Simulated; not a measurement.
```
CELL_PARAMETERS angstrom
      2.75026     0.00000     0.00000
     -1.37513     2.38179     0.00000
      0.00000     0.00000     4.44309
ATOMIC_POSITIONS crystal
  Re 0.33333 0.66667 0.75000
  Re 0.66667 0.33333 0.25000
```

Spin-orbit coupling is not included.

What linear thermal expansion coefficients do quasi-harmonic lattice dynamics on PBEsol density-functional theory (plane waves, PAW) give at 650 K, and what isobaric heat capacity per mole of formula units and Grüneisen parameter?

α in the basal plane = 9.5 × 10⁻⁶ K⁻¹; α along c = 0.6 × 10⁻⁶ K⁻¹; C_P = 26.9 J/(mol K); γ = 2.41. The crystal is held in this phase throughout; melting and phase transitions are not modelled.

The PAW data sets were generated under PBE and serve the other functionals too.

The program is a code for electronic structure.
